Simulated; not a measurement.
How far PBE-D3(BJ) and r2SCAN+rVV10 part for Ge2Sb2Te5, biaxial strain +3.12 %, plane normal [001], relaxed out of plane

The reference is Ge$_{2}$Sb$_{2}$Te$_{5}$ (space group P-3m1, No. 164; a = 4.233 Å, c = 17.441 Å). Axes: x lies along a and z along c of the hexagonal cell.

(Cell as relaxed with PBE-D3(BJ).) The layers have the Petrov stacking, Te-Ge-Te-Sb-Te-Sb-Te-Ge-Te, with Ge next to the van der Waals gap. It is not the Kooi–De Hosson stacking, with Sb there, which density functionals usually find lower in energy.

Levels (PAW): PBE-D3(BJ) (420 eV, scalar-relativistic without spin-orbit coupling); r2SCAN+rVV10 (500 eV, no SOC).

Each level relaxes its own structure.

| base | PBE-D3(BJ) | r2SCAN+rVV10 |
|---|---|---|
| volume per atom | 30.07 Å³ | 30.22 Å³ |
| lattice parameter a | 4.233 Å | 4.213 Å |
| band gap | zero | zero |

Now apply this change: tensile biaxial strain of 3.12 % in the plane normal to [001], as in epitaxy on a mismatched substrate; the out-of-plane cell vector and the atoms relax.

| quantity | PBE-D3(BJ) | r2SCAN+rVV10 |
|---|---|---|
| volume per atom | 30.70 Å³ | 31.04 Å³ |
| band gap | zero | zero |
| pressure (mean of the normal stresses, compression positive) | -1.5 GPa | -1.5 GPa |

PBE-D3(BJ)'s volume per atom lies 0.34 Å³ below r2SCAN+rVV10's (1.1 %); the two agree on the band gap and pressure. Neither level is exact; r2SCAN+rVV10 is the comparison here, not a measurement.

With Sb and Te present, leaving out spin-orbit coupling can change the band edges. No phonon test of stability was made. The final runs are not spin-polarised. The program warned that a D3 coordination switch lies within reach, so dispersion energies are less smooth here. The zero gap belongs to this stacking and these functionals, and need not hold for Ge2Sb2Te5 in its stable stacking.
